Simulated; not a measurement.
A calculation on NiTe (P6₃/mmc, No. 194; start mp-203) returned lattice constant a 3.979 Å, lattice parameter c 5.254 Å, equilibrium volume per atom 18.01 Å³/atom.

Task: Which level of theory produced these numbers?
A. PBE
B. LDA
C. PBE-D4
D. PBEsol

Result: C, PBE-D4

The others give: PBE 4.030 Å, 5.291 Å, 18.60 Å³/atom; PBEsol 3.971 Å, 5.181 Å, 17.69 Å³/atom; LDA 3.937 Å, 5.132 Å, 17.22 Å³/atom.

Unless a cell is named, each level is at its own relaxed cell (LDA 17.22, PBE 18.60, PBE-D4 18.01, PBEsol 17.69 Å³/atom).

The crystal itself was run without spin with PBE, PBEsol, LDA, PBE-D4.

Caveats: the relaxation could not lower the start's symmetry, so the cell can be a saddle point above a distorted one (PBE, PBEsol, LDA, PBE-D4). The program's density-functional and Hartree–Fock values are scalar-relativistic unless marked +SOC, with PAW data made under PBE.

A start named mp-… is a Materials Project structure, which can be a computed phase never made.
